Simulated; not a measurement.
Surface energy of the (21-32) surface of hcp Ti in its 1x1 cell, outermost plane spacing 0.30 Å in the ideal cut (one of several cuts of this face), worked from total energies, which count from the potentials' own zero.

Method: PBE (plane waves to 420 eV, PAW).

Set-up: 24 atoms, 10.1 Å thick at the start (thin: gaps and levels are the slab's own); mesh 7x6x1; 0.1 eV smearing; dipole correction on; all atoms relaxed; start symmetry kept, larger cells not searched; no spin, no spin-orbit, no U.

```json
[
 {"quantity": "slab, Ti24", "value": "-59982.0282 eV"},
 {"quantity": "bulk cell, Ti2, on the slab's in-plane mesh", "value": "-4999.3311 eV"},
 {"quantity": "area of one face", "value": "39.136 Å²"}
]
```

Question: What surface energy follows, as the mean over the slab's two faces?

Answer: the slab holds N = 12 bulk cells, so E(slab) − N·E(bulk) = 9.945 eV. Divided by 2A = 78.27 Å² this is 127.1 meV/Å², and with 1 eV/Å² = 16.02 J/m², γ = 2.04 J/m².
